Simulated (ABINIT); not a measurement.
## Worked example: self-consistent single point of Y2CN2O2 (P-3m1, 7 atoms in the cell) in ABINIT

Method: PBEsol, norm-conserving pseudopotentials (PseudoDojo nc-sr-04 PBEsol standard) (plane waves; ABINIT).

This input was run:

```
# Y2C(NO)2, PseudoDojo nc-sr-04 PBEsol standard
pp_dirpath "./"
pseudos "Y.upf, C.upf, N.upf, O.upf"
acell 3*1.0 Angstrom
rprim
         3.6693980666   -0.0000000155    0.0000000000
        -1.8346990199    3.1777919500    0.0000000000
         0.0000000000    0.0000000000    8.1035090000
natom 7
ntypat 4
znucl 39 6 7 8
typat 1 1 2 3 3 4 4
xred
         0.3333333333    0.6666666667    0.6775200000
         0.6666666667    0.3333333333    0.3224800000
         0.0000000000    0.0000000000    0.0000000000
         0.0000000000    0.0000000000    0.1501500000
         0.0000000000    0.0000000000    0.8498500000
         0.3333333333    0.6666666667    0.3966600000
         0.6666666667    0.3333333333    0.6033400000
ecut 1143 eV
occopt 1
nband 26
kptopt 1
ngkpt 7 7 3
nshiftk 1
shiftk 0 0 0
nstep 100
toldfe 1.0e-09
diemac 6
prtwf 0
prtden 0
prtvol 1
enunit 2
```

Output, abridged:

```
 Symmetries : space group P-3 m 1 (#164); Bravais hP (primitive hexag.)

 -outvars: echo values of preprocessed input variables --------
            acell      1.8897261329E+00  1.8897261329E+00  1.8897261329E+00 Bohr
           diemac      6.00000000E+00
             ecut      4.20044789E+01 Hartree
           enunit           2
              ixc     -116133
         kptrlatt        7    0    0      0    7    0      0    0    3
          kptrlen      4.59402382E+01
            natom           7
            nband          26
            ngfft          45      45      90
             nkpt          20
            nstep         100
             nsym          12
           ntypat           4
            rprim      3.6693980666E+00 -1.5500000000E-08  0.0000000000E+00
                      -1.8346990199E+00  3.1777919500E+00  0.0000000000E+00
                       0.0000000000E+00  0.0000000000E+00  8.1035090000E+00
          spgroup         164
           toldfe      1.00000000E-09 Hartree
            typat      1  1  2  3  3  4  4
             xred      3.3333333333E-01  6.6666666667E-01  6.7752000000E-01
                       6.6666666667E-01  3.3333333333E-01  3.2248000000E-01
                       0.0000000000E+00  0.0000000000E+00  0.0000000000E+00
                       0.0000000000E+00  0.0000000000E+00  1.5015000000E-01
                       0.0000000000E+00  0.0000000000E+00  8.4985000000E-01
                       3.3333333333E-01  6.6666666667E-01  3.9666000000E-01
                       6.6666666667E-01  3.3333333333E-01  6.0334000000E-01
            znucl       39.00000    6.00000    7.00000    8.00000

== DATASET  1 ==================================================================

 Real(R)+Recip(G) space primitive vectors, cartesian coordinates (Bohr,Bohr^-1):
 R(1)=  6.9341574 -0.0000000  0.0000000  G(1)=  0.1442136  0.0832618  0.0000000
 R(2)= -3.4670787  6.0051565  0.0000000  G(2)=  0.0000000  0.1665236  0.0000000
 R(3)=  0.0000000  0.0000000 15.3134127  G(3)=  0.0000000  0.0000000  0.0653022
 Unit cell volume ucvol=  6.3766123E+02 bohr^3
 Angles (23,13,12)=  9.00000000E+01  9.00000000E+01  1.20000000E+02 degrees

 getcut: wavevector=  0.0000  0.0000  0.0000  ngfft=  45  45  90
         ecut(hartree)=     42.004   => boxcut(ratio)=   2.01446

12 -116133 2 -1 1746                          pspcod,pspxc,lmax,lloc,mmax
     nproj     2     2     2

12 -116133 1 -1 1248                          pspcod,pspxc,lmax,lloc,mmax
     nproj     2     2     0

12 -116133 1 -1 1058                          pspcod,pspxc,lmax,lloc,mmax
     nproj     2     2     0

12 -116133 2 -1 936                           pspcod,pspxc,lmax,lloc,mmax
     nproj     2     2     1

   3.09279738E+03                                ecore*ucvol(ha*bohr**3)

_setup2: Arith. and geom. avg. npw (full set) are    8291.531    8291.514

--- !BeginCycle
solver: {iscf: 7, nstep: 100, nline: 4, wfoptalg: 0, }
tolerances: {toldfe: 1.00E-09, }
...

     iter   Etot(hartree)      deltaE(h)  residm     vres2
 ETOT  1  -141.05790070800    -1.411E+02 1.920E-01 3.371E+03
 ETOT  2  -140.89669840397     1.612E-01 2.252E-02 3.625E+03
 ETOT  3  -141.56526550468    -6.686E-01 1.073E-02 7.963E+02
 ETOT  4  -141.61103547544    -4.577E-02 4.608E-03 1.832E+02
 ETOT  5  -141.61966218822    -8.627E-03 4.289E-03 1.668E+01
 ETOT  6  -141.62213224840    -2.470E-03 2.204E-03 5.369E-01
 ETOT  7  -141.62215865772    -2.641E-05 2.395E-03 1.280E-01
 ETOT  8  -141.62217364098    -1.498E-05 8.513E-04 2.342E-03
 ETOT  9  -141.62217389625    -2.553E-07 8.563E-04 7.445E-04
 ETOT 10  -141.62217391893    -2.268E-08 3.617E-04 2.961E-06
 ETOT 11  -141.62217391907    -1.374E-10 5.169E-04 3.160E-07
 ETOT 12  -141.62217391910    -3.146E-11 2.104E-04 1.465E-08

 At SCF step   12, etot is converged :
  for the second time, diff in etot=  3.146E-11 < toldfe=  1.000E-09

 Cartesian components of stress tensor (hartree/bohr^3)
  sigma(1 1)= -3.85244078E-05  sigma(3 2)=  0.00000000E+00
  sigma(2 2)= -3.85244077E-05  sigma(3 1)=  0.00000000E+00
  sigma(3 3)= -2.33906109E-04  sigma(2 1)=  5.57109170E-14

 ----iterations are completed or convergence reached----

 reduced coordinates (array xred) for    7 atoms
       0.333333333333      0.666666666667      0.677520000000
       0.666666666667      0.333333333333      0.322480000000
       0.000000000000      0.000000000000      0.000000000000
       0.000000000000      0.000000000000      0.150150000000
       0.000000000000      0.000000000000      0.849850000000
       0.333333333333      0.666666666667      0.396660000000
       0.666666666667      0.333333333333      0.603340000000
 cartesian forces (eV/Angstrom) at end:
    1     -0.00000000000000    -0.00000000000000     0.02224254432160
    2     -0.00000000000000     0.00000000000000    -0.02224254432160
    3     -0.00000000000000    -0.00000000000000    -0.00000000000000
    4     -0.00000000000000     0.00000000000000     1.47887367892774
    5      0.00000000000000    -0.00000000000000    -1.47887367892774
    6     -0.00000000000000    -0.00000000000000     0.03450296062822
    7      0.00000000000000     0.00000000000000    -0.03450296062822
 frms,max,avg= 4.5656612E-01 1.4788737E+00   0.000E+00  0.000E+00  0.000E+00 e/A
 length scales=  1.889726132886  1.889726132886  1.889726132886 bohr
              =  1.000000000000  1.000000000000  1.000000000000 angstroms
 Fermi (or HOMO) energy (hartree) =   0.17980   Average Vxc (hartree)=  -0.38666
 Eigenvalues (hartree) for nkpt=  20  k points:
 kpt#   1, nband= 26, wtk=  0.00680, kpt=  0.0000  0.0000  0.0000 (reduced coord)
  -1.28681   -1.28478   -0.58452   -0.55258   -0.54975   -0.54975   -0.54696   -0.54696
  -0.46741   -0.40923   -0.39684   -0.38789   -0.02237    0.01077    0.03008    0.03008
   0.06290    0.06290    0.07539    0.09784    0.09784    0.15502    0.17980    0.17980
   0.32468    0.38573
 prteigrs : prtvol=0 or 1, do not print more k-points.

 Fermi (or HOMO) energy (eV) =   4.89272   Average Vxc (eV)= -10.52167
 Eigenvalues (   eV  ) for nkpt=  20  k points:
 kpt#   1, nband= 26, wtk=  0.00680, kpt=  0.0000  0.0000  0.0000 (reduced coord)
 -35.01586  -34.96061  -15.90566  -15.03650  -14.95942  -14.95942  -14.88350  -14.88350
 -12.71874  -11.13561  -10.79859  -10.55494   -0.60884    0.29320    0.81854    0.81854
   1.71147    1.71147    2.05154    2.66227    2.66227    4.21833    4.89272    4.89272
   8.83510   10.49638
 prteigrs : prtvol=0 or 1, do not print more k-points.

--- !EnergyTerms
comment             : Components of total free energy in Hartree
kinetic             :  6.37556324038847E+01
hartree             :  3.54277057441555E+01
xc                  : -3.24299215841546E+01
Ewald energy        : -9.80589812000855E+01
psp_core            :  4.85022020162158E+00
local_psp           : -1.16102656824463E+02
non_local_psp       :  9.35827339943912E-01
total_energy        : -1.41622173919097E+02
total_energy_eV     : -3.85373533760024E+03
band_energy         : -1.32355774462551E+01
...

-Cartesian components of stress tensor (GPa)         [Pressure=  3.0495E+00 GPa]
- sigma(1 1)= -1.13342702E+00  sigma(3 2)=  0.00000000E+00
- sigma(2 2)= -1.13342702E+00  sigma(3 1)=  0.00000000E+00
- sigma(3 3)= -6.88175416E+00  sigma(2 1)=  1.63907149E-09

 Calculation completed.
```

The run converged in 12 iterations.

The starting cell comes from a database of computed structures (which also holds hypothetical and non-ambient phases and stackings), without a prior relaxation at this level. Its lattice was rescaled by a random factor within 2.5 % of one. With a pressure of about 3 GPa the cell is away from its equilibrium volume at this level. Forces in this geometry exceed 1 eV/Å.

Cost on one core of a shared machine: roughly 2 min.
